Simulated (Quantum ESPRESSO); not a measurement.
A self-consistent single point of TiSi₂ (Fddd, 6 atoms in the cell) with Quantum ESPRESSO

Method: PBE, SSSP 1.1.2 efficiency (PBE) pseudopotentials (plane waves; Quantum ESPRESSO).

The input file:

```fortran
&control
  calculation = 'scf',
  outdir = './work',
  pseudo_dir = './',
  tprnfor = .true.,
  tstress = .true.,
/
&system
  ibrav = 0,
  nat = 6,
  ntyp = 2,
  ecutwfc = 50,
  ecutrho = 400,
  occupations = 'smearing',
  smearing = 'gauss',
  degauss = 0.0073499,
/
&electrons
  conv_thr = 1.0e-11,
  mixing_beta = 0.3,
/
ATOMIC_SPECIES
Ti    47.8670  ti_pbe_v1.4.uspp.F.UPF
Si    28.0850  Si.pbe-n-rrkjus_psl.1.0.0.UPF
ATOMIC_POSITIONS crystal
Ti    0.5000000000    0.5000000000    0.5000000000
Ti    0.7500000000    0.7500000000    0.7500000000
Si    0.8374300000    0.1625700000    0.8374300000
Si    0.1625700000    0.8374300000    0.1625700000
Si    0.4125700000    0.0874300000    0.4125700000
Si    0.0874300000    0.4125700000    0.0874300000
K_POINTS automatic
4 4 4  0 0 0
CELL_PARAMETERS bohr
   0.0000000000     7.8043194509     8.0798812041
   4.5290669186     0.0000000000     8.0798812041
   4.5290669186     7.8043194509     0.0000000000
```

Output, abridged:

```
     Message from routine setup:
     using ibrav=0 with symmetry is DISCOURAGED, use correct ibrav instead
     G-vector sticks info
     --------------------
     sticks:   dense  smooth     PW     G-vecs:    dense   smooth      PW
     Sum        2573    1289    389                77147    27291    4569

     bravais-lattice index     =            0
     lattice parameter (alat)  =      11.2335  a.u.
     unit-cell volume          =     571.1876 (a.u.)^3
     number of atoms/cell      =            6
     number of atomic types    =            2
     number of electrons       =        40.00
     number of Kohn-Sham states=           24
     kinetic-energy cutoff     =      50.0000  Ry
     charge density cutoff     =     400.0000  Ry
     scf convergence threshold =      1.0E-11
     mixing beta               =       0.3000
     number of iterations used =            8  plain     mixing
     Exchange-correlation= PBE
                           (   1   4   3   4   0   0   0)

     crystal axes: (cart. coord. in units of alat)
               a(1) = (   0.000000   0.694735   0.719266 )
               a(2) = (   0.403174   0.000000   0.719266 )
               a(3) = (   0.403174   0.694735   0.000000 )

     reciprocal axes: (cart. coord. in units 2 pi/alat)
               b(1) = ( -1.240158  0.719699  0.695154 )
               b(2) = (  1.240158 -0.719699  0.695154 )
               b(3) = (  1.240158  0.719699 -0.695154 )

     ./ti_pbe_v1.4.uspp.F.UPF
     Pseudo is Ultrasoft + core correction, Zval = 12.0
     Using radial grid of  851 points,  6 beta functions with:
     Q(r) pseudized with  6 coefficients,  rinner =    1.000   1.000   1.000
                                                       1.000   1.000

     ./Si.pbe-n-rrkjus_psl.1.0.0.UPF
     Pseudo is Ultrasoft + core correction, Zval =  4.0
     Using radial grid of 1141 points,  6 beta functions with:
     Q(r) pseudized with 0 coefficients

     atomic species   valence    mass     pseudopotential
     Ti               12.00    47.86700     Ti( 1.00)
     Si                4.00    28.08500     Si( 1.00)

      8 Sym. Ops., with inversion, found ( 4 have fractional translation)

   Cartesian axes

     site n.     atom                  positions (alat units)
         1        Ti     tau(   1) = (   0.4031745   0.6947352   0.7192656  )
         2        Ti     tau(   2) = (   0.6047617   1.0421029   1.0788983  )
         3        Si     tau(   3) = (   0.4031745   1.1635843   0.7192656  )
         4        Si     tau(   4) = (   0.4031745   0.2258862   0.7192656  )
         5        Si     tau(   5) = (   0.2015872   0.5732538   0.3596328  )
         6        Si     tau(   6) = (   0.2015872   0.1214814   0.3596328  )

     number of k points=    18  Gaussian smearing, width (Ry)=  0.0073
                       cart. coord. in units 2pi/alat
        k(    1) = (   0.0000000   0.0000000   0.0000000), wk =   0.0312500
        k(    2) = (   0.3100395   0.1799247  -0.1737884), wk =   0.2500000
        k(    3) = (  -0.6200789  -0.3598493   0.3475768), wk =   0.1250000
   [... 15 lines left out ...]

     Dense  grid:    77147 G-vectors     FFT dimensions: (  72,  60,  60)

     Smooth grid:    27291 G-vectors     FFT dimensions: (  60,  48,  48)

     Initial potential from superposition of free atoms

     starting charge      37.9977, renormalised to      40.0000

     negative rho (up, down):  2.030E-03 0.000E+00

     Self-consistent Calculation

     iteration #  1     ecut=    50.00 Ry     beta= 0.30
     Davidson diagonalization with overlap
     ethr =  1.00E-02,  avg # of iterations =  2.9

     Threshold (ethr) on eigenvalues was too large:
     Diagonalizing with lowered threshold

     Davidson diagonalization with overlap
     ethr =  5.75E-04,  avg # of iterations =  3.2

     negative rho (up, down):  1.949E-03 0.000E+00

     total energy              =    -284.42311077 Ry
     estimated scf accuracy    <       0.27143821 Ry

     iteration #  2     ecut=    50.00 Ry     beta= 0.30
     Davidson diagonalization with overlap
     ethr =  6.79E-04,  avg # of iterations =  2.2

     negative rho (up, down):  1.573E-03 0.000E+00

     total energy              =    -284.42510765 Ry
     estimated scf accuracy    <       0.05892474 Ry

     iteration #  3     ecut=    50.00 Ry     beta= 0.30
     Davidson diagonalization with overlap
     ethr =  1.47E-04,  avg # of iterations =  4.1

     negative rho (up, down):  1.106E-03 0.000E+00

     total energy              =    -284.42534270 Ry
     estimated scf accuracy    <       0.01766353 Ry

   [... 13 blocks of this kind left out ...]

     iteration # 17     ecut=    50.00 Ry     beta= 0.30
     Davidson diagonalization with overlap
     ethr =  1.56E-12,  avg # of iterations =  5.9

     negative rho (up, down):  9.378E-04 0.000E+00

     total energy              =    -284.43161974 Ry
     estimated scf accuracy    <          2.6E-10 Ry

     iteration # 18     ecut=    50.00 Ry     beta= 0.30
     Davidson diagonalization with overlap
     ethr =  6.55E-13,  avg # of iterations =  3.2

     negative rho (up, down):  9.378E-04 0.000E+00

     End of self-consistent calculation

          k = 0.0000 0.0000 0.0000 (  3429 PWs)   bands (ev):

   -43.7585 -43.7311 -20.1366 -20.1205 -20.0564 -20.0420 -20.0143 -20.0109
    -0.0560   5.8147   6.7328   7.1159   7.4772   8.7591   8.7626  10.0060
    10.2395  10.4157  10.7198  11.1600  11.5936  14.5786  15.6044  15.7783

          k = 0.3100 0.1799-0.1738 (  3413 PWs)   bands (ev):

   -43.7555 -43.7339 -20.1367 -20.1167 -20.0686 -20.0402 -20.0176 -20.0085
     0.5802   4.9320   5.2246   6.8979   7.7184   8.4876   9.4581   9.7703
    10.7329  11.0010  11.3343  11.5732  12.1101  13.9842  15.1264  15.1840

   [... 16 blocks of this kind left out ...]

     the Fermi energy is    12.5846 ev

!    total energy              =    -284.43161974 Ry
     estimated scf accuracy    <          6.6E-13 Ry
     smearing contrib. (-TS)   =      -0.00063909 Ry
     internal energy E=F+TS    =    -284.43098065 Ry

     The total energy is F=E-TS. E is the sum of the following terms:
     one-electron contribution =     -91.87966612 Ry
     hartree contribution      =      64.52856119 Ry
     xc contribution           =     -61.24153899 Ry
     ewald contribution        =    -195.83833673 Ry

     convergence has been achieved in  18 iterations

     negative rho (up, down):  9.378E-04 0.000E+00

     Forces acting on atoms (cartesian axes, Ry/au):

     atom    1 type  1   force =     0.00000000    0.00000000    0.00000000
     atom    2 type  1   force =     0.00000000    0.00000000   -0.00000000
     atom    3 type  2   force =    -0.00000000   -0.00354428    0.00000000
     atom    4 type  2   force =     0.00000000    0.00354428    0.00000000
     atom    5 type  2   force =     0.00000000    0.00354428    0.00000000
     atom    6 type  2   force =     0.00000000   -0.00354428   -0.00000000

     Total force =     0.007089     Total SCF correction =     0.000000

     negative rho (up, down):  9.378E-04 0.000E+00
          total   stress  (Ry/bohr**3)                   (kbar)     P=        6.22
   0.00006940   0.00000000  -0.00000000           10.21        0.00       -0.00
   0.00000000   0.00007545  -0.00000000            0.00       11.10       -0.00
  -0.00000000   0.00000000  -0.00001802           -0.00        0.00       -2.65

   JOB DONE.
```

The run converged in 18 iterations.

The starting cell comes from a database of computed structures (which also holds hypothetical and non-ambient phases and stackings), without a prior relaxation at this level. Its lattice was rescaled by up to half a per cent. Spin polarisation is off.

Cost on one core of a shared machine: roughly 2 min.
